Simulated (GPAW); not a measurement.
GPAW is run on Sc (P6_3/mmc, 4 atoms in the cell), and the run fails. The aim is a self-consistent single point with DFT PBE, plane waves, GPAW PAW datasets PBE (gpaw-data 1.0.1).

Cell that was meant: a = 3.2999 Å, b = 3.2999 Å, c = 10.6173 Å, α = 90.00°, β = 90.00°, γ = 120.00°.

Part of the input:

```python
              pbc=True)

calc = GPAW(mode=PW(800),
            xc='PBE-sol',
            kpts={'size': (8, 8, 2), 'gamma': True},
            occupations=FermiDirac(0.1),
            nbands=-8,
```

The program printed (abridged):

```
Input parameters:
  convergence: {forces: 0.001}
  kpts: {gamma: True,
         size: (8, 8, 2)}
  maxiter: 120
  mode: {ecut: 800.0,
         name: pw}
  nbands: -8
  occupations: {fixmagmom: False,
                name: fermi-dirac,
                width: 0.1}
  symmetry: {symmorphic: False,
             tolerance: 0.0005}
  xc: PBE-sol

Traceback (most recent call last):
   [... frames left out ...]
ValueError: not enough values to unpack (expected 2, got 1)

During handling of the above exception, another exception occurred:

Traceback (most recent call last):
   [... frames left out ...]
NameError: Unknown functional: PBE-sol.
```

Q: Read the log: what does the program object to, and what is the fix?

A: The program does not know the functional name 'PBE-sol'. The key xc itself is valid, but its value is not. To fix it, give the intended functional by a name that the program knows, here 'PBE'. The program stopped before any SCF iteration.

An input that runs soundly differs in these lines (not the only fix; some lines may just follow from the change or write a value another way):
```diff
-            xc='PBE-sol',
+            xc='PBE',
```

With that input, the run converged in 51 iterations: free energy E − TS (from the program's reference atoms) -18.7093 eV; Fermi level (on the code's own zero) 5.56 eV; pressure -0.70 GPa (DFT PBE, plane waves, GPAW PAW datasets PBE (gpaw-data 1.0.1)).

On the sound input: the starting cell was generated: these elements placed on a structure prototype, without a prior relaxation; it need not be a known phase or ordering of this composition.
